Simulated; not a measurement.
A periodic model of amorphous Hf21O42H4 on hcp Ru (0001): The frame is taken from a snapshot of dynamics held at 1440 K (mean kinetic temperature of the stretch 1319 K), run with the CHGNet potential and a short-range wall. O atoms were pushed apart under 1.9 Å during the dynamics, to hinder bonds among them. The film was packed at a set density and make-up, and crystal atoms are held in the hot stages. The stretch lasted under a few ps.

```
Hf21Ru48H4O42
1.0
    8.16420     0.00000     0.00000
    0.00000     9.42721     0.00000
    0.00000     0.00000    19.75449
Ru Hf O H
48 21 42 4
Direct
  0.16628   0.02441   0.99860
  0.04553   0.29790   0.00377
  0.17161   0.55897   0.01445
  0.98324   0.77879   0.01440
  0.47940   0.06053   0.00294
  0.33072   0.30826   0.02101
  0.50623   0.54282   0.03293
  0.34512   0.80965   0.02144
  0.87156   0.04658   0.00517
  0.71573   0.30882   0.02026
  0.83541   0.56816   0.99396
  0.65480   0.81119   0.99582
  0.99734   0.16271   0.12402
  0.19030   0.40781   0.12717
  0.98592   0.64643   0.13003
  0.17060   0.89566   0.11839
  0.30131   0.15205   0.11696
  0.52513   0.33282   0.12373
  0.33414   0.64903   0.12552
  0.49923   0.86344   0.12732
  0.68919   0.11068   0.11609
  0.87388   0.39389   0.11576
  0.66682   0.64376   0.12899
  0.82777   0.89480   0.12265
  0.18999   0.08681   0.24169
  0.97929   0.30545   0.23093
  0.16476   0.57106   0.23289
  0.98910   0.82953   0.23320
  0.47822   0.09161   0.21724
  0.34446   0.32996   0.23799
  0.46729   0.57017   0.22216
  0.30071   0.82456   0.24012
  0.82551   0.05266   0.24417
  0.68831   0.33395   0.22541
  0.85220   0.56653   0.23872
  0.64481   0.84384   0.24061
  0.97969   0.19076   0.33924
  0.13643   0.43372   0.33817
  0.00626   0.67316   0.34305
  0.17842   0.90414   0.35835
  0.30121   0.18387   0.34675
  0.50326   0.41358   0.34039
  0.36369   0.68196   0.34623
  0.47597   0.92860   0.35788
  0.66873   0.19184   0.32714
  0.84830   0.43366   0.35824
  0.68428   0.66246   0.33036
  0.84335   0.94480   0.35720
  0.36416   0.95684   0.54138
  0.08687   0.73575   0.51737
  0.31377   0.77253   0.87835
  0.10193   0.46797   0.88454
  0.76457   0.71988   0.84858
  0.75352   0.82037   0.66411
  0.38648   0.59984   0.62936
  0.40120   0.88983   0.71941
  0.24085   0.40642   0.47888
  0.64585   0.40553   0.73423
  0.34175   0.25376   0.64155
  0.67099   0.13389   0.59402
  0.57769   0.41816   0.89548
  0.82951   0.13293   0.85840
  0.96173   0.42950   0.61406
  0.65802   0.76889   0.50179
  0.69814   0.40512   0.47653
  0.04275   0.04611   0.69087
  0.95481   0.08914   0.48956
  0.04845   0.64970   0.75369
  0.21868   0.16451   0.82998
  0.05050   0.52251   0.51517
  0.35340   0.56931   0.88650
  0.32209   0.42148   0.57524
  0.97477   0.07437   0.78817
  0.79039   0.34858   0.57293
  0.12523   0.59717   0.65640
  0.78281   0.01847   0.67974
  0.55896   0.97107   0.78545
  0.57803   0.61253   0.56280
  0.15477   0.96063   0.48367
  0.45751   0.39021   0.45379
  0.85157   0.84274   0.46800
  0.10337   0.85667   0.70979
  0.41217   0.42248   0.69935
  0.34959   0.30633   0.87549
  0.29171   0.72255   0.76783
  0.28348   0.62028   0.45745
  0.84074   0.94099   0.91094
  0.83068   0.77647   0.75318
  0.53645   0.73915   0.67924
  0.08778   0.26175   0.65111
  0.82497   0.50948   0.87727
  0.27768   0.17699   0.73731
  0.09044   0.44653   0.78699
  0.49767   0.89568   0.45897
  0.70101   0.16309   0.95316
  0.28255   0.75579   0.56619
  0.05890   0.72768   0.85953
  0.60444   0.22096   0.68293
  0.10177   0.24281   0.49087
  0.55095   0.80312   0.88812
  0.02419   0.25837   0.87582
  0.66390   0.29285   0.81823
  0.95416   0.05678   0.58837
  0.60320   0.56627   0.79417
  0.74035   0.17185   0.49523
  0.60561   0.91976   0.59040
  0.42605   0.16564   0.55501
  0.27247   0.02919   0.63603
  0.68337   0.59755   0.44546
  0.90665   0.75721   0.58895
  0.80961   0.52088   0.68744
  0.30573   0.01164   0.87623
  0.14085   0.88322   0.95278
  0.49586   0.23884   0.36950
  0.60219   0.06095   0.76776
```

Method: PBE, scalar-relativistic without spin-orbit coupling (plane waves to 420 eV, PAW). Sampling: a 2×2×1 Γ-centred mesh; Fermi-Dirac width 0.1 eV; no spin polarisation.

Question: What static pressure (without the ions' kinetic part) does the frame have on this sampling and cutoff?

Answer: 6.16 GPa

Question: Give the DFT forces beside those of the CHGNet potential, and the mean absolute difference of the components.

Answer: 
| atom | Fx | Fy | Fz | Fx CHGNet | Fy CHGNet | Fz CHGNet |
|---|---|---|---|---|---|---|
| Ru1 | 0.84 | 1.10 | 1.14 | 0.71 | 0.98 | 0.06 |
| Ru2 | -2.01 | -0.04 | 0.83 | -0.66 | 0.25 | 0.75 |
| Ru3 | 0.46 | 0.49 | 1.53 | -0.38 | 0.15 | 0.37 |
| Ru4 | 0.83 | 1.94 | 1.01 | 0.25 | 0.34 | 0.58 |
| Ru5 | 0.89 | 0.19 | 1.42 | 0.72 | 0.08 | 0.93 |
| Ru6 | 2.23 | 0.57 | -2.03 | 1.04 | 0.17 | -2.10 |
| Ru7 | 0.47 | -0.66 | -1.24 | 0.42 | 0.03 | -0.71 |
| Ru8 | -0.36 | -0.61 | -0.91 | 0.10 | -0.67 | -1.49 |
| Ru9 | -1.13 | -0.44 | 0.10 | -0.51 | -0.89 | 0.88 |
| Ru10 | -2.14 | 0.85 | -0.02 | -0.89 | 1.28 | -0.07 |
| Ru11 | -0.45 | -1.76 | 0.01 | -0.49 | -0.46 | 0.69 |
| Ru12 | -0.05 | -0.34 | 0.44 | -0.18 | -0.11 | 0.75 |
| Ru13 | 1.05 | -2.45 | 0.06 | 0.42 | -1.78 | -0.41 |
| Ru14 | -1.44 | -1.14 | -0.26 | -0.51 | -0.19 | 0.00 |
| Ru15 | 1.37 | -0.11 | -1.44 | 0.99 | 0.13 | -0.89 |
| Ru16 | -0.81 | -0.13 | 0.55 | -0.97 | 0.28 | 0.45 |
| Ru17 | 0.40 | -2.14 | 0.30 | 0.28 | -2.00 | -0.11 |
| Ru18 | -0.47 | 2.67 | -0.52 | -0.36 | 1.91 | -0.18 |
| Ru19 | -2.39 | 0.39 | -1.30 | -1.77 | -0.29 | -0.81 |
| Ru20 | 0.12 | 4.08 | 0.37 | 0.57 | 2.47 | 0.03 |
| Ru21 | -1.34 | 1.75 | -0.55 | -1.07 | 0.25 | -0.18 |
| Ru22 | -1.36 | 2.51 | 0.14 | -1.04 | 1.90 | -0.46 |
| Ru23 | 1.04 | -0.18 | -0.09 | 1.14 | -0.50 | -0.38 |
| Ru24 | 0.74 | -1.90 | -0.24 | 0.62 | -0.98 | -0.22 |
| Ru25 | -3.20 | -1.41 | -0.33 | -1.95 | -1.31 | -0.21 |
| Ru26 | 2.73 | 1.90 | -0.48 | 2.04 | 1.03 | 0.15 |
| Ru27 | -0.38 | 1.68 | 0.44 | -0.67 | 0.54 | 0.39 |
| Ru28 | 0.32 | -0.06 | 0.50 | 0.20 | -0.15 | 0.50 |
| Ru29 | 2.66 | -2.07 | 1.09 | 1.82 | -0.93 | 0.91 |
| Ru30 | -1.19 | -0.21 | 0.54 | -0.55 | -0.27 | 0.33 |
| Ru31 | 3.88 | -0.44 | 3.32 | 2.83 | 0.11 | 1.77 |
| Ru32 | 1.79 | 0.52 | -0.23 | 0.66 | 0.33 | 0.04 |
| Ru33 | 0.79 | 1.90 | -2.23 | 0.34 | 0.45 | -1.89 |
| Ru34 | -1.80 | 0.49 | 1.07 | -1.03 | 0.51 | 0.52 |
| Ru35 | -1.36 | -0.11 | -1.46 | -0.98 | -0.01 | -0.57 |
| Ru36 | 0.62 | -0.83 | -0.10 | -0.17 | -0.77 | 0.51 |
| Ru37 | 0.40 | -1.63 | 0.37 | 0.78 | -1.29 | 1.26 |
| Ru38 | 2.19 | -1.50 | -0.28 | 1.79 | -0.28 | 0.14 |
| Ru39 | 0.05 | 0.49 | -0.61 | 0.46 | 1.19 | -0.02 |
| Ru40 | -1.28 | 0.92 | -1.04 | -1.02 | 0.82 | -0.71 |
| Ru41 | 0.14 | -0.81 | -0.40 | -0.01 | -0.82 | 0.21 |
| Ru42 | -0.56 | 2.04 | -0.48 | -0.26 | 1.56 | -0.07 |
| Ru43 | -1.30 | -1.63 | 0.47 | -0.88 | -1.02 | 0.69 |
| Ru44 | 1.18 | 0.36 | -1.74 | 0.82 | 0.51 | -1.77 |
| Ru45 | 0.36 | -2.05 | 1.91 | -0.68 | -1.32 | 0.80 |
| Ru46 | -0.85 | -1.10 | -0.81 | -0.91 | -1.02 | -0.35 |
| Ru47 | -1.78 | 0.57 | 1.48 | -0.80 | 0.63 | 0.68 |
| Ru48 | 0.12 | -1.74 | 0.12 | -0.10 | -1.24 | -0.04 |
| Hf49 | -1.50 | 1.39 | -1.24 | -1.26 | 0.90 | -0.94 |
| Hf50 | -3.20 | -0.70 | -3.09 | -2.67 | -0.60 | -2.81 |
| Hf51 | -0.89 | -0.42 | 0.48 | -0.64 | -0.04 | -0.28 |
| Hf52 | 0.58 | 0.94 | 0.76 | 0.68 | 0.73 | 0.64 |
| Hf53 | -1.01 | 0.20 | 2.04 | -0.87 | -0.14 | 1.39 |
| Hf54 | 2.93 | -1.68 | -3.61 | 2.72 | -1.02 | -2.72 |
| Hf55 | -1.16 | -2.21 | -0.69 | -1.15 | -1.71 | -0.33 |
| Hf56 | -4.26 | 0.18 | 0.39 | -3.69 | -0.08 | 0.06 |
| Hf57 | -2.05 | 1.75 | -0.95 | -1.75 | 2.11 | -0.71 |
| Hf58 | -1.22 | 1.13 | -0.51 | -0.98 | 1.08 | -0.19 |
| Hf59 | -1.62 | 0.70 | 1.26 | -1.17 | 0.34 | 1.46 |
| Hf60 | 3.10 | -0.42 | 0.02 | 2.43 | -0.35 | 0.89 |
| Hf61 | -2.18 | 1.69 | -0.58 | -1.83 | 1.42 | -0.49 |
| Hf62 | -1.10 | -0.36 | 1.94 | -1.29 | -0.31 | 1.81 |
| Hf63 | 5.98 | 3.64 | 2.20 | 5.68 | 3.14 | 2.60 |
| Hf64 | -0.84 | -1.55 | 0.65 | -1.05 | -1.19 | 0.85 |
| Hf65 | -1.37 | -1.27 | 0.40 | -1.21 | -1.00 | -0.05 |
| Hf66 | -0.63 | 2.06 | -2.46 | -0.73 | 1.52 | -2.13 |
| Hf67 | 0.91 | -1.93 | -0.81 | 1.16 | -1.94 | -0.40 |
| Hf68 | 2.09 | 0.14 | -2.41 | 1.75 | 0.58 | -2.03 |
| Hf69 | -0.06 | 0.43 | 0.86 | -0.03 | -0.10 | 1.36 |
| O70 | -3.11 | 0.17 | 2.51 | -3.11 | 0.26 | 2.46 |
| O71 | -0.49 | -0.98 | 0.43 | -0.44 | -1.10 | 0.60 |
| O72 | -0.06 | 0.16 | 0.90 | -0.15 | 0.23 | 0.76 |
| O73 | 1.18 | -0.08 | -0.40 | 1.15 | 0.07 | -0.27 |
| O74 | -4.44 | -1.43 | -1.11 | -4.42 | -1.40 | -1.36 |
| O75 | 0.72 | -0.77 | 0.51 | 0.66 | -0.88 | 0.39 |
| O76 | 0.38 | 0.71 | 1.18 | 0.30 | 0.55 | 0.90 |
| O77 | 0.24 | 0.42 | -0.34 | 0.07 | 0.57 | -0.20 |
| O78 | -0.37 | -0.79 | 1.56 | -0.33 | -0.90 | 1.35 |
| O79 | 2.04 | -2.47 | 0.38 | 1.82 | -2.17 | 0.86 |
| O80 | 5.62 | -0.99 | -1.21 | 5.36 | -1.28 | -0.73 |
| O81 | 3.78 | 2.12 | -1.26 | 3.60 | 1.89 | -0.95 |
| O82 | 0.71 | 0.01 | -0.28 | 0.68 | -0.11 | -0.12 |
| O83 | 0.69 | 2.24 | -0.47 | 0.44 | 2.02 | -0.61 |
| O84 | 0.68 | 0.23 | 0.17 | 0.46 | 0.38 | -0.08 |
| O85 | 2.12 | 1.16 | 0.88 | 1.53 | 0.58 | 0.98 |
| O86 | -0.38 | 1.54 | -1.89 | -0.68 | 1.38 | -1.62 |
| O87 | -0.46 | 0.08 | -1.44 | -0.22 | 0.12 | -2.03 |
| O88 | 0.64 | -1.47 | 3.19 | 0.46 | -1.10 | 2.77 |
| O89 | -1.80 | 0.12 | 1.15 | -1.46 | -0.06 | 0.78 |
| O90 | -0.81 | 1.41 | -0.41 | -0.70 | 1.64 | -0.58 |
| O91 | 0.44 | 1.05 | 1.26 | 0.49 | 0.67 | 0.73 |
| O92 | 0.25 | -1.88 | 0.70 | 0.28 | -1.51 | 0.48 |
| O93 | -0.13 | 1.40 | -0.70 | 0.02 | 1.16 | -0.32 |
| O94 | -0.68 | 0.90 | 0.72 | -0.48 | 0.58 | 1.19 |
| O95 | -1.25 | -0.69 | -1.67 | -1.10 | -0.43 | -2.19 |
| O96 | 2.57 | 1.42 | 2.66 | 2.12 | 1.29 | 2.42 |
| O97 | -1.02 | -1.76 | -1.22 | -1.17 | -1.50 | -1.16 |
| O98 | -1.16 | -0.45 | -1.70 | -1.05 | -0.35 | -1.65 |
| O99 | -0.26 | -0.17 | 0.48 | -0.25 | -0.20 | 0.27 |
| O100 | 1.70 | -0.51 | -0.12 | 1.54 | -0.58 | -0.24 |
| O101 | -0.81 | 0.17 | 1.48 | -0.82 | 0.07 | 0.46 |
| O102 | 1.17 | -2.50 | 1.54 | 0.88 | -1.94 | 1.27 |
| O103 | -1.06 | 0.17 | -0.89 | -1.14 | 0.19 | -0.97 |
| O104 | 0.47 | 1.01 | 2.43 | 0.51 | 0.69 | 2.27 |
| O105 | -2.66 | 0.21 | -0.66 | -2.89 | 0.40 | -0.76 |
| O106 | -1.66 | 0.52 | -1.62 | -1.38 | 0.59 | -1.78 |
| O107 | 2.48 | -0.42 | -0.43 | 2.07 | -0.52 | -0.74 |
| O108 | 1.42 | -1.85 | 1.04 | 1.27 | -1.71 | 0.62 |
| O109 | 0.71 | 1.20 | -1.90 | 0.57 | 1.09 | -1.10 |
| O110 | -1.11 | -0.38 | 0.18 | -0.74 | -0.45 | -0.10 |
| O111 | 1.65 | -0.32 | -0.53 | 1.72 | -0.14 | -0.90 |
| H112 | 0.09 | -1.01 | -0.14 | -0.07 | -0.51 | 0.05 |
| H113 | -0.15 | -0.71 | -0.37 | 0.28 | -0.05 | -0.03 |
| H114 | -0.16 | -0.51 | 0.88 | -0.08 | -0.67 | 0.41 |
| H115 | -0.22 | 0.10 | -0.49 | 0.10 | 0.16 | -0.25 |
(forces in eV/Å)
Mean absolute difference 0.356 eV/Å against an r.m.s. DFT component of 1.45 eV/Å.
